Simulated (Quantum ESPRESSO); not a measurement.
## A self-consistent single point of InCuS₂ (I-42d, 8 atoms in the cell) with Quantum ESPRESSO

Level of theory: PBE, PSlibrary PAW (PBE) pseudopotentials (plane waves; Quantum ESPRESSO).

Input as run:

```fortran
&CONTROL
 calculation = 'scf'
 outdir = './work'
 pseudo_dir = './'
 verbosity = 'high'
 tprnfor = .true.
 tstress = .true.
/
&SYSTEM
 ibrav = 0
 nat = 8
 ntyp = 3
 ecutwfc = 50
 ecutrho = 300
 occupations = 'smearing'
 smearing = 'gaussian'
 degauss = 0.0147
/
&ELECTRONS
 conv_thr = 1.0d-10
/
ATOMIC_SPECIES
In   114.8180  In.pbe-dn-kjpaw_psl.1.0.0.UPF
Cu    63.5460  Cu.pbe-dn-kjpaw_psl.1.0.0.UPF
S     32.0600  S.pbe-n-kjpaw_psl.1.0.0.UPF
CELL_PARAMETERS {angstrom}
  -2.748055000     2.748055000     5.538607000
   2.748055000    -2.748055000     5.538607000
   2.748055000     2.748055000    -5.538607000
ATOMIC_POSITIONS {crystal}
In    0.500000000    0.500000000    0.000000000
In    0.250000000    0.750000000    0.500000000
Cu    0.750000000    0.250000000    0.500000000
Cu    0.000000000    0.000000000    0.000000000
S     0.875000000    0.903800000    0.528800000
S     0.096200000    0.625000000    0.971200000
S     0.375000000    0.346200000    0.471200000
S     0.653800000    0.125000000    0.028800000
K_POINTS {automatic}
5 5 5  0 0 0
```

Output, abridged:

```
     file In.pbe-dn-kjpaw_psl.1.0.0.UPF: wavefunction(s)  5S 5P 4D renormalized
     file Cu.pbe-dn-kjpaw_psl.1.0.0.UPF: wavefunction(s)  4S 3D renormalized
     file S.pbe-n-kjpaw_psl.1.0.0.UPF: wavefunction(s)  3S 3P renormalized
     Message from routine setup:
     using ibrav=0 with symmetry is DISCOURAGED, use correct ibrav instead
     G-vector sticks info
     --------------------
     sticks:   dense  smooth     PW     G-vecs:    dense   smooth      PW
     Sum        3673    2435    705                99145    53883    8329

     bravais-lattice index     =            0
     lattice parameter (alat)  =      12.7860  a.u.
     unit-cell volume          =    1129.0365 (a.u.)^3
     number of atoms/cell      =            8
     number of atomic types    =            3
     number of electrons       =        72.00
     number of Kohn-Sham states=           43
     kinetic-energy cutoff     =      50.0000  Ry
     charge density cutoff     =     300.0000  Ry
     scf convergence threshold =      1.0E-10
     mixing beta               =       0.7000
     number of iterations used =            8  plain     mixing
     Exchange-correlation= SLA  PW   PBX  PBC
                           (   1   4   3   4   0   0   0)

     crystal axes: (cart. coord. in units of alat)
               a(1) = (  -0.406152   0.406152   0.818585 )
               a(2) = (   0.406152  -0.406152   0.818585 )
               a(3) = (   0.406152   0.406152  -0.818585 )

     reciprocal axes: (cart. coord. in units 2 pi/alat)
               b(1) = (  0.000000  1.231066  0.610810 )
               b(2) = (  1.231066  0.000000  0.610810 )
               b(3) = (  1.231066  1.231066  0.000000 )

     ./In.pbe-dn-kjpaw_psl.1.0.0.UPF
     Pseudo is Projector augmented-wave + core cor, Zval = 13.0
     Shape of augmentation charge: PSQ
     Using radial grid of 1241 points,  6 beta functions with:
     Q(r) pseudized with 0 coefficients

   [... lines left out ...]
         1        In     tau(   1) = (  0.5000000  0.5000000  0.0000000  )
         2        In     tau(   2) = (  0.2500000  0.7500000  0.5000000  )
         3        Cu     tau(   3) = (  0.7500000  0.2500000  0.5000000  )
         4        Cu     tau(   4) = (  0.0000000  0.0000000  0.0000000  )
         5        S      tau(   5) = (  0.8750000  0.9038000  0.5288000  )
         6        S      tau(   6) = (  0.0962000  0.6250000  0.9712000  )
         7        S      tau(   7) = (  0.3750000  0.3462000  0.4712000  )
         8        S      tau(   8) = (  0.6538000  0.1250000  0.0288000  )

     number of k points=    18  Gaussian smearing, width (Ry)=  0.0147
                       cart. coord. in units 2pi/alat
        k(    1) = (   0.0000000   0.0000000   0.0000000), wk =   0.0160000
        k(    2) = (   0.2462133   0.2462133   0.0000000), wk =   0.0640000
        k(    3) = (   0.4924265   0.4924265   0.0000000), wk =   0.0640000
   [... 15 lines left out ...]

     Dense  grid:    99145 G-vectors     FFT dimensions: (  72,  72,  72)

     Smooth grid:    53883 G-vectors     FFT dimensions: (  60,  60,  60)

     Initial potential from superposition of free atoms

     starting charge      71.9922, renormalised to      72.0000
     Self-consistent Calculation

     iteration #  1     ecut=    50.00 Ry     beta= 0.70
     Davidson diagonalization with overlap

---- Real-time Memory Report at c_bands before calling an iterative solver
           380 MiB given to the printing process from OS
           175 MiB allocation reported by mallinfo(arena+hblkhd)
------------------
     ethr =  1.00E-02,  avg # of iterations =  4.2

     Threshold (ethr) on eigenvalues was too large:
     Diagonalizing with lowered threshold

     Davidson diagonalization with overlap

---- Real-time Memory Report at c_bands before calling an iterative solver
           483 MiB given to the printing process from OS
           198 MiB allocation reported by mallinfo(arena+hblkhd)
------------------
     ethr =  5.31E-04,  avg # of iterations =  2.3

     total energy              =   -1513.02601257 Ry
     estimated scf accuracy    <       0.35779466 Ry

     iteration #  2     ecut=    50.00 Ry     beta= 0.70
     Davidson diagonalization with overlap

   [... lines left out ...]
------------------
     ethr =  4.97E-04,  avg # of iterations =  2.0

     total energy              =   -1513.13883887 Ry
     estimated scf accuracy    <       0.26392766 Ry

   [... 7 blocks of this kind left out ...]

     iteration # 11     ecut=    50.00 Ry     beta= 0.70
     Davidson diagonalization with overlap

---- Real-time Memory Report at c_bands before calling an iterative solver
           520 MiB given to the printing process from OS
           235 MiB allocation reported by mallinfo(arena+hblkhd)
------------------
     ethr =  1.76E-11,  avg # of iterations =  5.7

     total energy              =   -1513.17361890 Ry
     estimated scf accuracy    <          4.9E-10 Ry

     iteration # 12     ecut=    50.00 Ry     beta= 0.70
     Davidson diagonalization with overlap

---- Real-time Memory Report at c_bands before calling an iterative solver
           520 MiB given to the printing process from OS
           235 MiB allocation reported by mallinfo(arena+hblkhd)
------------------
     ethr =  6.77E-13,  avg # of iterations =  4.2
     End of self-consistent calculation

          k = 0.0000 0.0000 0.0000 (  6707 PWs)   bands (ev):

    -7.6139  -7.6029  -7.6029  -7.2797  -7.2546  -7.2546  -7.1793  -7.1745
    -7.1460  -7.1371  -6.6031  -4.8428  -4.8118  -4.8118   0.8517   1.6291
     2.4258   3.0259   3.1162   3.5729   3.5729   3.8899   3.8899   4.2326
     4.2326   4.3123   5.6797   5.6896   5.8115   6.1045   6.1045   6.1337
     6.2634   7.7199   7.7199   7.7392   7.8313   9.7720  10.0757  11.6707
    11.6707  12.5597  12.8871

     occupation numbers
     1.0000   1.0000   1.0000   1.0000   1.0000   1.0000   1.0000   1.0000
     1.0000   1.0000   1.0000   1.0000   1.0000   1.0000   1.0000   1.0000
     1.0000   1.0000   1.0000   1.0000   1.0000   1.0000   1.0000   1.0000
     1.0000   1.0000   1.0000   1.0000   1.0000   1.0000   1.0000   1.0000
     1.0000   0.8929   0.8929   0.8655   0.6752   0.0000   0.0000   0.0000
     0.0000   0.0000   0.0000

          k = 0.2462 0.2462 0.0000 (  6773 PWs)   bands (ev):

    -7.6287  -7.6235  -7.5841  -7.3186  -7.2749  -7.2607  -7.1739  -7.1670
    -7.1455  -7.1390  -6.3150  -4.9809  -4.9524  -4.8239   0.9863   1.4569
     2.2503   3.0713   3.1420   3.2664   3.7801   3.8913   3.9389   4.0704
     4.3306   4.4787   5.7514   5.8837   5.9304   5.9374   6.0711   6.4058
     6.4252   6.7470   7.3529   7.6320   9.0489  10.0674  10.7497  11.5980
    11.8371  11.9179  12.5878

     occupation numbers
     1.0000   1.0000   1.0000   1.0000   1.0000   1.0000   1.0000   1.0000
     1.0000   1.0000   1.0000   1.0000   1.0000   1.0000   1.0000   1.0000
     1.0000   1.0000   1.0000   1.0000   1.0000   1.0000   1.0000   1.0000
     1.0000   1.0000   1.0000   1.0000   1.0000   1.0000   1.0000   1.0000
     1.0000   1.0000   0.9999   0.9688   0.0000   0.0000   0.0000   0.0000
     0.0000   0.0000   0.0000

   [... 16 blocks of this kind left out ...]

     the Fermi energy is     7.8955 ev

!    total energy              =   -1513.17361890 Ry
     estimated scf accuracy    <          1.5E-11 Ry
     smearing contrib. (-TS)   =      -0.00029203 Ry
     internal energy E=F+TS    =   -1513.17332687 Ry

   [... lines left out ...]
      -> PAW hartree energy PS =    -436.26998123 Ry
      -> PAW xc energy AE      =   -1109.23350963 Ry
      -> PAW xc energy PS      =     197.30837386 Ry
      -> total E_H with PAW    =     172.95140335 Ry
      -> total E_XC with PAW   =   -1114.36795617 Ry

     convergence has been achieved in  12 iterations

     Forces acting on atoms (cartesian axes, Ry/au):

     atom    1 type  1   force =     0.00000000    0.00000000    0.00000000
     atom    2 type  1   force =     0.00000000    0.00000000    0.00000000
     atom    3 type  2   force =     0.00000000    0.00000000    0.00000000
     atom    4 type  2   force =     0.00000000    0.00000000   -0.00000000
     atom    5 type  3   force =     0.00721982    0.00000000    0.00000000
     atom    6 type  3   force =     0.00000000   -0.00721982    0.00000000
     atom    7 type  3   force =    -0.00721982    0.00000000   -0.00000000
     atom    8 type  3   force =     0.00000000    0.00721982    0.00000000

     Total force =     0.014440     Total SCF correction =     0.000000

          total   stress  (Ry/bohr**3)                   (kbar)     P=       26.78
   0.00018352  -0.00000000  -0.00000000           27.00       -0.00       -0.00
   0.00000000   0.00018352  -0.00000000            0.00       27.00       -0.00
  -0.00000000  -0.00000000   0.00017902           -0.00       -0.00       26.34

   JOB DONE.
```

The run converged in 12 iterations.

The starting cell comes from a database of computed structures (which also holds hypothetical and non-ambient phases and stackings), without a prior relaxation at this level. Its lattice was rescaled by a random factor within 2.5 % of one. Spin polarisation is off. The run gives no clean gap (levels at the Fermi energy touch, overlap or are partly filled at this smearing), which alone does not show that the compound is a metal.

Cost on one core of a shared machine: roughly 3 min.
